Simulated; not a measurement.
The parent structure is Na in the bcc (W type) structure (space group Im-3m, No. 229; a = 4.171 Å). Axes: x, y, z lie along the cube axes.

One thing is altered: biaxial strain −2.30 %, plane normal [111], relaxed out of plane (Cartesian); in-plane vectors clamped, the third vector and the atoms free.

Levels (PAW): PBEsol (420 eV, scalar-relativistic without spin-orbit coupling); r2SCAN (500 eV, scalar-relativistic without spin-orbit coupling).

The geometry is relaxed with PBEsol.

| Quantity | Result |
|---|---|
| PBEsol pressure | 0.3 GPa |

With r2SCAN at the same geometry, the pressure increases by 0.34 GPa (0.3 GPa → 0.7 GPa).

Single points use the geometry relaxed with PBEsol. Their cutoffs differ, which shifts pressures a little. Whether these cells are dynamically stable was not tested.
